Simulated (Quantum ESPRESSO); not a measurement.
## Quantum ESPRESSO run on CrFe3 (Pm-3m, 4 atoms in the cell): self-consistent single point

Computed with LDA (PZ), GBRV 1.5 ultrasoft (LDA) pseudopotentials (plane waves; Quantum ESPRESSO).

Input as run:

```fortran
&control
   calculation = 'scf'
   prefix = 'run'
   outdir = './tmp'
   pseudo_dir = './'
   verbosity = 'high'
   tprnfor = .true.
   tstress = .true.
/
&system
   ibrav = 1
   A = 3.478850000
   nat = 4
   ntyp = 2
   ecutwfc = 50
   ecutrho = 400
   occupations = 'smearing'
   smearing = 'fd'
   degauss = 0.0073499
   nspin = 2
   starting_magnetization(1) = 0.214
   starting_magnetization(2) = 0.250
/
&electrons
   conv_thr = 1.0e-11
   mixing_beta = 0.4
/
ATOMIC_SPECIES
Cr    51.9961  cr_lda_v1.5.uspp.F.UPF
Fe    55.8450  fe_lda_v1.5.uspp.F.UPF
ATOMIC_POSITIONS crystal
Cr    0.000000000    0.000000000    0.000000000
Fe    0.000000000    0.500000000    0.500000000
Fe    0.500000000    0.000000000    0.500000000
Fe    0.500000000    0.500000000    0.000000000
K_POINTS automatic
9 9 9  0 0 0
```

The program printed (abridged):

```
     G-vector sticks info
     --------------------
     sticks:   dense  smooth     PW     G-vecs:    dense   smooth      PW
     Sum        1369     681    213                38401    13517    2301

     bravais-lattice index     =            1
     lattice parameter (alat)  =       6.5741  a.u.
     unit-cell volume          =     284.1212 (a.u.)^3
     number of atoms/cell      =            4
     number of atomic types    =            2
     number of electrons       =        62.00
     number of Kohn-Sham states=           37
     kinetic-energy cutoff     =      50.0000  Ry
     charge density cutoff     =     400.0000  Ry
     scf convergence threshold =      1.0E-11
     mixing beta               =       0.4000
     number of iterations used =            8  plain     mixing
     Exchange-correlation=  SLA  PZ   NOGX NOGC
                           (   1   1   0   0   0   0   0)

     crystal axes: (cart. coord. in units of alat)
               a(1) = (   1.000000   0.000000   0.000000 )
               a(2) = (   0.000000   1.000000   0.000000 )
               a(3) = (   0.000000   0.000000   1.000000 )

     reciprocal axes: (cart. coord. in units 2 pi/alat)
               b(1) = (  1.000000  0.000000  0.000000 )
               b(2) = (  0.000000  1.000000  0.000000 )
               b(3) = (  0.000000  0.000000  1.000000 )

     ./cr_lda_v1.5.uspp.F.UPF
     Pseudo is Ultrasoft + core correction, Zval = 14.0
     Using radial grid of  857 points,  6 beta functions with:
     Q(r) pseudized with  8 coefficients,  rinner =    0.950   0.950   0.950
                                                       0.950   0.950

     ./fe_lda_v1.5.uspp.F.UPF
     Pseudo is Ultrasoft + core correction, Zval = 16.0
     Using radial grid of  861 points,  6 beta functions with:
     Q(r) pseudized with  8 coefficients,  rinner =    1.000   1.000   1.000
   [... lines left out ...]
         3        Fe     tau(   3) = (   0.5000000   0.0000000   0.5000000  )
         4        Fe     tau(   4) = (   0.5000000   0.5000000   0.0000000  )

   Crystallographic axes

     site n.     atom                  positions (cryst. coord.)
         1        Cr     tau(   1) = (  0.0000000  0.0000000  0.0000000  )
         2        Fe     tau(   2) = (  0.0000000  0.5000000  0.5000000  )
         3        Fe     tau(   3) = (  0.5000000  0.0000000  0.5000000  )
         4        Fe     tau(   4) = (  0.5000000  0.5000000  0.0000000  )

     number of k points=    35  Fermi-Dirac smearing, width (Ry)=  0.0073
                       cart. coord. in units 2pi/alat
        k(    1) = (   0.0000000   0.0000000   0.0000000), wk =   0.0013717
        k(    2) = (   0.0000000   0.0000000   0.1111111), wk =   0.0082305
        k(    3) = (   0.0000000   0.0000000   0.2222222), wk =   0.0082305
   [... 32 lines left out ...]

     Dense  grid:    38401 G-vectors     FFT dimensions: (  45,  45,  45)

     Smooth grid:    13517 G-vectors     FFT dimensions: (  30,  30,  30)

     Initial potential from superposition of free atoms

     starting charge      58.0000, renormalised to      62.0000

     negative rho (up, down):  4.582E-04 2.971E-04
     Self-consistent Calculation

     iteration #  1     ecut=    50.00 Ry     beta= 0.40
     Davidson diagonalization with overlap

---- Real-time Memory Report at c_bands before calling an iterative solver
           170 MiB given to the printing process from OS
           105 MiB allocation reported by mallinfo(arena+hblkhd)
------------------
     ethr =  1.00E-02,  avg # of iterations =  2.5

     negative rho (up, down):  4.049E-04 4.770E-04

     total energy              =    -923.44022827 Ry
     estimated scf accuracy    <       9.86846227 Ry

     total magnetization       =     5.66 Bohr mag/cell
     absolute magnetization    =     5.80 Bohr mag/cell

     iteration #  2     ecut=    50.00 Ry     beta= 0.40
     Davidson diagonalization with overlap

---- Real-time Memory Report at c_bands before calling an iterative solver
           251 MiB given to the printing process from OS
           120 MiB allocation reported by mallinfo(arena+hblkhd)
------------------
     ethr =  1.00E-02,  avg # of iterations =  4.3

   [... lines left out ...]
------------------
     ethr =  5.89E-13,  avg # of iterations =  6.5

     negative rho (up, down):  5.844E-04 1.465E-04

     total energy              =    -926.43238895 Ry
     estimated scf accuracy    <          9.5E-10 Ry

     total magnetization       =     1.63 Bohr mag/cell
     absolute magnetization    =     3.48 Bohr mag/cell

     iteration # 26     ecut=    50.00 Ry     beta= 0.40
     Davidson diagonalization with overlap

---- Real-time Memory Report at c_bands before calling an iterative solver
           259 MiB given to the printing process from OS
           127 MiB allocation reported by mallinfo(arena+hblkhd)
------------------
     ethr =  5.89E-13,  avg # of iterations =  5.4

     negative rho (up, down):  5.844E-04 1.465E-04

     Magnetic moment per site  (integrated on atomic sphere of radius R)
     atom   1 (R=0.292)  charge= 12.2168  magn= -0.8322
     atom   2 (R=0.292)  charge= 14.5602  magn=  0.8404
     atom   3 (R=0.292)  charge= 14.5602  magn=  0.8404
     atom   4 (R=0.292)  charge= 14.5602  magn=  0.8404
     End of self-consistent calculation

 ------ SPIN UP ------------

          k = 0.0000 0.0000 0.0000 (  1743 PWs)   bands (ev):

   -66.7918 -66.6842 -66.6842 -50.6782 -33.3839 -33.3839 -33.3839 -33.1465
   -33.1465 -33.1465 -33.0107 -33.0107 -33.0107 -22.3870 -22.3870 -22.3870
    11.2766  14.8651  14.8651  14.9176  15.6699  15.6699  15.6699  18.2670
    18.2670  18.2670  19.6619  19.6619  20.4500  20.8436  20.8436  20.8436
    21.5698  21.5698  22.1835  22.1835  22.1835

     occupation numbers
     1.0000   1.0000   1.0000   1.0000   1.0000   1.0000   1.0000   1.0000
     1.0000   1.0000   1.0000   1.0000   1.0000   1.0000   1.0000   1.0000
     1.0000   1.0000   1.0000   1.0000   1.0000   1.0000   1.0000   1.0000
     1.0000   1.0000   0.9420   0.9420   0.0061   0.0001   0.0001   0.0001
     0.0000   0.0000   0.0000   0.0000   0.0000

          k = 0.0000 0.0000 0.1111 (  1731 PWs)   bands (ev):

   -66.7889 -66.6871 -66.6842 -50.6782 -33.3773 -33.3773 -33.3731 -33.1485
   -33.1485 -33.1472 -33.0223 -33.0152 -33.0152 -22.3908 -22.3877 -22.3877
    11.4528  14.9266  14.9790  15.0109  15.7371  15.7523  15.7523  18.1788
    18.3264  18.3264  19.5761  19.6819  20.3667  20.4415  20.4415  20.8439
    21.4169  21.5003  21.7174  21.7174  22.1791

     occupation numbers
     1.0000   1.0000   1.0000   1.0000   1.0000   1.0000   1.0000   1.0000
     1.0000   1.0000   1.0000   1.0000   1.0000   1.0000   1.0000   1.0000
     1.0000   1.0000   1.0000   1.0000   1.0000   1.0000   1.0000   1.0000
     1.0000   1.0000   0.9746   0.9301   0.0139   0.0066   0.0066   0.0001
     0.0000   0.0000   0.0000   0.0000   0.0000

   [... 33 blocks of this kind left out ...]

 ------ SPIN DOWN ----------

          k = 0.0000 0.0000 0.0000 (  1743 PWs)   bands (ev):

   -65.8007 -65.6894 -65.6894 -51.5751 -32.4327 -32.4327 -32.4327 -32.1998
   -32.1998 -32.1998 -32.0395 -32.0395 -32.0395 -23.2537 -23.2537 -23.2537
    11.3408  15.0574  15.0574  15.5378  15.9918  15.9918  15.9918  18.7307
    18.7307  18.7307  20.4485  20.4485  21.3867  21.6520  21.6783  21.6783
    22.0697  22.0697  22.0697  23.3087  23.3087

     occupation numbers
   [... lines left out ...]

   [... 33 blocks of this kind left out ...]

     the Fermi energy is    19.9407 ev

!    total energy              =    -926.43238895 Ry
     estimated scf accuracy    <          9.7E-12 Ry
     smearing contrib. (-TS)   =      -0.01149057 Ry
     internal energy E=F+TS    =    -926.42089839 Ry

     The total energy is F=E-TS. E is the sum of the following terms:
     one-electron contribution =    -372.81402314 Ry
     hartree contribution      =     226.20142150 Ry
     xc contribution           =    -108.56289195 Ry
     ewald contribution        =    -671.24540478 Ry

     total magnetization       =     1.63 Bohr mag/cell
     absolute magnetization    =     3.48 Bohr mag/cell

     convergence has been achieved in  26 iterations

     negative rho (up, down):  5.844E-04 1.465E-04

     Forces acting on atoms (cartesian axes, Ry/au):

     atom    1 type  1   force =     0.00000000    0.00000000    0.00000000
   [... zero for the other atoms too ...]

     Total force =     0.000000     Total SCF correction =     0.000000

     negative rho (up, down):  5.844E-04 1.465E-04
          total   stress  (Ry/bohr**3)                   (kbar)     P=     -136.68
  -0.00092912   0.00000000   0.00000000         -136.68        0.00        0.00
   0.00000000  -0.00092912   0.00000000            0.00     -136.68        0.00
   0.00000000   0.00000000  -0.00092912            0.00        0.00     -136.68

   JOB DONE.
```

The run converged in 26 iterations.

The starting cell comes from a database of computed structures (which also holds hypothetical and non-ambient phases and stackings), without a prior relaxation at this level. Its lattice was rescaled by a random factor within 2.5 % of one. The run started ferromagnetic and ended ferrimagnetic: the Cr moment turned against those of Fe, and all moments shrank to a small part of their start. This low-spin state need not be the lowest. With a pressure of about -14 GPa the cell is away from its equilibrium volume at this level.

Cost on one core of a shared machine: roughly 2 min.
